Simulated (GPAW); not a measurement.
Input and output of a self-consistent single point for a (111) slab of CeO2 (cut from a parent of space group no. 225; 6 atoms in the cell) (GPAW).

Level of theory: PBE, GPAW PAW datasets PBE (gpaw-data 1.0.1) (plane waves; GPAW).

The change in words: vacuum of 20 angstrom (first run: 14 Å); pbc: True → (True, True, False); nbands: -12 → -6; convergence.bands: default → -4; poissonsolver: default → dipolelayer xy. Reference geometry:
```
CeO2
1.0
    3.80632     0.00000     0.00000
    1.90316     3.29637     0.00000
    0.00000     0.00000    18.66181
Ce O
2 4
Direct
  0.00000   0.00000   0.41673
  0.33333   0.33333   0.58327
  0.66667   0.66667   0.37510
  0.33333   0.33333   0.45836
  0.00000   0.00000   0.54163
  0.66667   0.66667   0.62490
```

Reference input (self-consistent single point, DFT PBE, plane waves, GPAW PAW datasets PBE (gpaw-data 1.0.1)): mode = pw; ecut = 950 eV; xc = PBE; kpts = 3 3 1; mesh shift (steps) = 0 0 0; occupations.name = fermi-dirac; occupations.width = 0.01 eV; nbands = -12; convergence.density = 1e-05 e/electron; symmetry.symmorphic = false; symmetry.tolerance = 0.0005; maxiter = 120. This run's input differs from it in these lines:

```diff
@@ -1,3 +1,2 @@
 from ase import Atoms
-from ase.units import GPa
 from gpaw import GPAW
@@ -7,10 +6,10 @@
                     [1.903160, 3.296370, 0.000000],
-                    [0.000000, 0.000000, 18.661807]],
-              scaled_positions=[[0.000000, 0.000000, 0.416728],
-                                [0.333333, 0.333333, 0.583266],
-                                [0.666667, 0.666667, 0.375098],
-                                [0.333333, 0.333333, 0.458364],
-                                [0.000000, 0.000000, 0.541630],
-                                [0.666667, 0.666667, 0.624902]],
-              pbc=True)
+                    [0.000000, 0.000000, 24.661794]],
+              scaled_positions=[[0.000000, 0.000000, 0.436987],
+                                [0.333333, 0.333333, 0.563008],
+                                [0.666667, 0.666667, 0.405486],
+                                [0.333333, 0.333333, 0.468494],
+                                [0.000000, 0.000000, 0.531502],
+                                [0.666667, 0.666667, 0.594514]],
+              pbc=(True, True, False))
 
@@ -20,5 +19,6 @@
             occupations={'name': 'fermi-dirac', 'width': 0.01},
-            nbands=-12,
-            convergence={'density': 1e-05},
+            nbands=-6,
+            convergence={'density': 1e-05, 'bands': -4},
             symmetry={'symmorphic': False, 'tolerance': 0.0005},
+            poissonsolver={'dipolelayer': 'xy'},
             maxiter=120)
@@ -32,4 +32,2 @@
 print(forces.round(5))
-stress = atoms.get_stress()
-print('Stress (GPa, Voigt):', (stress / GPa).round(4))
```

Output (repeated stretches shortened):

```
     iter     time        total  log10-change:
                         energy   eigst   dens
iter:   1 --:--:--   -63.066847   +0.74
iter:   2 --:--:--   -59.176368   -0.20  -0.87
iter:   3 --:--:--   -53.245713   +0.99  -0.92
iter:   4 --:--:--   -52.931656   +0.02  -0.96
iter:   5 --:--:--   -59.493466   +0.15  -1.21
   [... 11 lines left out ...]
iter:  17 --:--:--   -52.587802   -0.63  -1.75
iter:  18 --:--:--   -52.165635   -0.93  -1.77
iter:  19 --:--:--   -52.000118   -1.31  -1.90
iter:  20 --:--:--   -52.022518   -1.86  -1.94
iter:  21 --:--:--   -52.017669c  -1.42  -1.99
iter:  22 --:--:--   -52.320926   -0.70  -1.95
   [... lines left out ...]
iter: 120 --:--:--   -51.862336c  -4.92  -4.67

Did not converge!

Here are some tips:

1) Make sure the geometry and spin-state is physically sound.
2) Use less aggressive density mixing.
3) Solve the eigenvalue problem more accurately at each scf-step.
4) Use a smoother distribution function for the occupation numbers.
5) Try adding more empty states.
6) Use enough k-points.
7) Don't let your structure optimization algorithm take too large steps.
8) Solve the Poisson equation more accurately.
9) Better initial guess for the wave functions.

See details here:

    https://gpaw.readthedocs.io/documentation/convergence.html
Traceback (most recent call last):
   [... frames left out ...]
gpaw.KohnShamConvergenceError: Did not converge!  See text output for help.
```

The run ended unconverged after 120 iterations. 

The starting cell has typed, rounded lattice constants, without a prior relaxation at this level. The slab is cut from that crystal, and its faces are unrelaxed. Its lattice was rescaled by up to half a per cent. Spin-orbit coupling is off.

Cost on one core of a shared machine: roughly 8 min.
